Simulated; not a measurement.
Band offset of SrHfO3/SrSnO3 (001) on SrHfO3 by the potential line-up, from a (001) superlattice of 4 unit cells of SrHfO3 and 4 of SrSnO3 (both in the cubic perovskite type), in-plane lattice that of SrHfO3; the cell holds Sr8O24Hf4Sn4 (SrHfO3 and SrSnO3 held in this type, which need not be the stable form; untilted and non-polar, as the cell's symmetry holds it, where a distortion can lie lower). Offsets are the edge of SrSnO3 less that of SrHfO3.

Methods: PBE (plane waves to 420 eV, PAW); HSE06 (plane waves to 420 eV, PAW). Geometries and values that name no level are of the first. Spin–orbit coupling is left out. Its k-point mesh 6×6×1, Fermi–Dirac width 0.01 eV. HSE06 ran on meshes of its own (4×4×1, 5×5×5); its edges and gaps are taken over the mesh and over extra points off it, mostly where PBE has its edges.

```
quantity (eV)                                        SrHfO3  SrSnO3
---------------------------------------------------  ------  ------
valence edge over the bulk's mean potential (HSE06)   4.007   2.769
conduction edge over the same (HSE06)                 9.317   5.226
```

In the superlattice the mean electrostatic potential energy in SrSnO3 lies +1.007 eV against that in SrHfO3 (PBE).

**Question.** Work out the offsets and the type of alignment.

**Answer.** Valence: 2.769 − (4.007) + (+1.007) = -0.231 eV. Conduction: 5.226 − (9.317) + (+1.007) = -3.084 eV. The junction is type II (staggered).
